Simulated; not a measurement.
A 84-atom cell of P on the Si site in beta Si3N4, charge +1, off equilibrium (a step of a relaxation). Computed with PBE, PAW (plane waves to 420 eV). 2×2×2 shifted k-points, no spin polarisation. The relaxation began from host sites, with small random moves.

```
84
Lattice="7.664 0.000 0.000 0.000 13.274 0.000 0.000 0.000 8.780" Properties=species:S:1:pos:R:3 pbc="T T T"
Si     0.235     2.680     0.734
P      1.390     5.474     0.735
Si     1.610     8.196     2.186
Si     2.229    11.737     0.736
Si     2.443     1.153     2.197
Si     3.611     3.942     2.216
Si     4.065     9.345     0.737
Si     5.225    12.117     0.735
Si     5.438     1.538     2.196
Si     6.052     5.130     0.739
Si     6.274     7.807     2.205
Si     7.450    10.585     2.200
N      0.055     4.463     0.738
N      0.004     8.846     2.202
N      1.036     2.202     2.200
N      1.387    11.281     2.198
N      1.424     6.395     2.132
N      2.408     0.205     0.735
N      2.462     8.621     0.737
N      2.753     4.487     0.733
N      3.825     2.226     2.180
N      3.836    11.066     0.736
N      4.861     8.823     2.201
N      5.206     4.663     2.189
N      5.250    13.078     2.197
N      6.267     6.847     0.739
N      6.287     2.023     0.734
N      6.634    11.080     0.737
Si     0.207     2.685     3.661
Si     1.375     5.457     3.669
Si     1.597     8.171     5.129
Si     2.227    11.739     3.662
Si     2.436     1.157     5.125
Si     3.618     3.935     5.127
Si     4.049     9.329     3.662
Si     5.220    12.111     3.661
Si     5.432     1.525     5.124
Si     6.050     5.107     3.666
Si     6.273     7.802     5.126
Si     7.445    10.586     5.126
N     -0.013     4.421     3.647
N     -0.002     8.850     5.127
N      1.028     2.200     5.124
N      1.385    11.281     5.125
N      1.400     6.424     5.128
N      2.410     0.206     3.660
N      2.453     8.582     3.658
N      2.801     4.462     3.663
N      3.826     2.213     5.125
N      3.829    11.055     3.662
N      4.853     8.815     5.127
N      5.205     4.659     5.126
N      5.245    13.066     5.126
N      6.247     6.840     3.661
N      6.269     1.997     3.661
N      6.632    11.080     3.661
Si     0.207     2.685     6.586
Si     1.375     5.452     6.584
Si     1.606     8.195     8.069
Si     2.227    11.736     6.589
Si     2.444     1.152     8.050
Si     3.616     3.939     8.039
Si     4.050     9.326     6.592
Si     5.219    12.110     6.591
Si     5.439     1.538     8.052
Si     6.050     5.109     6.587
Si     6.279     7.803     8.051
Si     7.448    10.587     8.053
N     -0.013     4.419     6.599
N      0.003     8.847     8.059
N      1.040     2.204     8.048
N      1.387    11.279     8.053
N      1.411     6.396     8.120
N      2.409     0.204     6.588
N      2.453     8.581     6.600
N      2.805     4.465     6.590
N      3.828     2.223     8.064
N      3.829    11.054     6.590
N      4.866     8.825     8.054
N      5.212     4.662     8.065
N      5.251    13.078     8.053
N      6.256     6.840     6.592
N      6.271     1.992     6.587
N      6.633    11.082     6.590
```

Task: Which atoms (counted from 1) feel the largest forces, and how much energy is released by the end of this relaxation?

Result: 
| atom | Fx | Fy | Fz | size (eV/Å) |
|---|---|---|---|---|
| P2 | 0.03 | -0.17 | 0.04 | 0.18 |
| Si3 | -0.04 | -0.16 | 0.01 | 0.17 |
Relaxation lowers the energy by 0.009 eV.
